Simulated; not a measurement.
Here is the system:

Host crystal: beta Ga2O3, with a band gap (PBE, scalar-relativistic without spin-orbit coupling).

End structure of Cu on the 1x1 (100) surface of beta Ga2O3 (cut with top plane Ga + 2 O), one in a 1x1 cell, started at the site 'top O':

```xyz
21
Lattice="3.0834 0.0000 0.0000 0.0000 5.8773 0.0000 0.0000 0.0000 29.5000" Properties=species:S:1:pos:R:3 pbc="T T T"
O      1.5417     4.2007     9.6584
O      1.5417     1.6669     9.6759
Ga     0.0000     2.9364     9.9449
Ga     1.5417    -0.0091    10.5482
O      0.0000     5.8561    11.6180
O      0.0000     2.9586    11.8676
Ga     1.5417     2.9242    12.8953
Ga     0.0000     0.0596    13.6007
O      1.5417     1.2818    13.7452
O      1.5417     4.5595    13.8238
O      0.0000     5.7399    15.6857
O      0.0000     3.1243    15.7735
Ga     1.5417     4.3538    15.8775
Ga     0.0000     1.4863    16.6420
O      1.5417     1.4522    17.6923
O      1.5417     4.4506    17.8589
Ga     0.0000     4.4191    18.9077
Ga     1.5417     1.5466    19.6295
O      0.0000     2.7823    19.8331
O      0.0000     0.1789    19.8838
Cu     0.0000     0.6146    21.8836
```

Set-up: 21 atoms, 10.2 Å thick at the start under the adsorbate (thin: gaps and levels are the slab's own); mesh 6x4x1; 0.01 eV smearing; dipole correction on; 10 atoms held, the rest relaxed; start symmetry kept, larger cells not searched; spin-polarised, no spin-orbit, no U, no dispersion correction. The slab shows no gap over 0.04 eV on its mesh. The starting moment vanished. At the end it is bonded to 2 Ga + O. In PBE it is, or lies within 0.03 eV of, the lowest of the starts that converged.

A negative adsorption energy means that the adsorbate is more stable on the surface than in its reference.

Task: Estimate the change of the step from the bottom to the top vacuum level, against the clean slab that PBE returns for this input.

Result: -0.25 eV

Task: What adsorption energy against an atom of fcc Cu does PBE give?

Result: 2.17 eV
